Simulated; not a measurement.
System: zinc-blende LiH (model structure). Method: PBE (plane waves, PAW).

Settings: plane-wave cutoff 500 eV, 12×12×12 k mesh, gaussian smearing 0.02 eV, scalar-relativistic PAW data made under PBE.

Cell (relaxed at this level):

```cif
data_HLi
_chemical_formula_sum 'Li1 H1'
_space_group_name_H-M_alt 'P 1'
_space_group_IT_number 1
_cell_length_a 3.03157
_cell_length_b 3.03157
_cell_length_c 3.03157
_cell_angle_alpha 60.000
_cell_angle_beta 60.000
_cell_angle_gamma 60.000
loop_
_space_group_symop_operation_xyz
  'x, y, z'
loop_
_atom_site_label
_atom_site_type_symbol
_atom_site_fract_x
_atom_site_fract_y
_atom_site_fract_z
_atom_site_occupancy
Li1 Li 0.00000 0.00000 0.00000 1
H1 H 0.25000 0.25000 0.25000 1
```

Problem. Estimate the band gap that the calculation returns.

Solution. 
- band gap = 4.20 eV (on the SCF k mesh)

Note: the relaxation could raise the start's symmetry but not lower it, so the cell can be a saddle point.

Static lattice: no zero-point or thermal effects.

The result took around 8 core-seconds (rough).

A model structure was made by putting elements into a prototype or built by hand; it is no filed structure, need not be a known phase, and can be a saddle point held by its symmetry.
